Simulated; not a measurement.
Levels about the gap of amorphous Ge30S30 (60 atoms in a cell of 1560 Å³, 3.34 g/cm³; zone centre alone, so wide bands show as single levels with stretches between that a denser mesh fills), at the geometry that PBE relaxed, where it gives 0.5 GPa on a denser mesh. The participation number counts the atoms over which a state spreads; weights are charges in smoothed Voronoi cells. The levels come from a single point, so bond lengths are those of that geometry. Method of the levels: PBE, scalar-relativistic without spin-orbit coupling. Sampling: the zone centre alone; Fermi-Dirac width 0.05 eV; no spin polarisation. At PBE the levels at the filled edge of the gap are localised (band-tail or defect states), and the nearest spread-out levels lie 1.2 eV apart at the zone centre.

A CHGNet melt-quench gave the starting glass, which DFT then relaxed. The hot cell started wider than the set density and was brought back towards it in steps. It is the lowest in DFT energy of 4 quenches. It is a model cell: composition and starting density were chosen by hand, and all elements were melted together. No dispersion term was used. Its density started from a set value of 3.34 and ended at 3.34 g/cm³. The simulated quench (nominally 86 K/ps over its main leg) is rapid and tends to freeze in more defects than a deposited or slowly cooled glass has. A cell of this size samples the disorder only roughly. The volume was held where the preparation left it, at a PBE pressure of 0.5 GPa. Stress components on the final sampling reach 0.7 GPa.

| E - E(highest filled), eV | filling | participation number | largest on | weight Ge | weight S |
|---|---|---|---|---|---|
| -0.72 | filled | 21.2 | S, 2 neighbours | 0.34 | 0.66 |
| -0.70 | filled | 26.0 | S, 2 neighbours | 0.36 | 0.64 |
| -0.50 | filled | 36.2 | Ge, 3 neighbours | 0.41 | 0.59 |
| -0.41 | filled | 37.9 | S, 2 neighbours | 0.42 | 0.58 |
| -0.35 | filled | 37.3 | Ge, 3 neighbours | 0.49 | 0.51 |
| -0.28 | filled | 26.3 | S, 2 neighbours | 0.57 | 0.43 |
| 0.00 | filled | 8.7 | Ge, 4 neighbours | 0.70 | 0.30 |
| 0.91 | empty | 26.2 | Ge, 3 neighbours | 0.65 | 0.35 |
| 1.01 | empty | 30.4 | Ge, 3 neighbours | 0.56 | 0.44 |
| 1.05 | empty | 23.3 | Ge, 4 neighbours | 0.51 | 0.49 |
| 1.13 | empty | 36.9 | Ge, 3 neighbours | 0.60 | 0.40 |
| 1.15 | empty | 34.9 | Ge, 3 neighbours | 0.65 | 0.35 |
| 1.26 | empty | 29.7 | Ge, 3 neighbours | 0.64 | 0.36 |
| 1.47 | empty | 33.9 | Ge, 2 neighbours | 0.57 | 0.43 |

Most localised among these is the filled level at +0.00 eV, on a Ge atom, which has 4 neighbours (S 2.39 Å, Ge 2.57 Å, Ge 2.57 Å, Ge 2.69 Å).
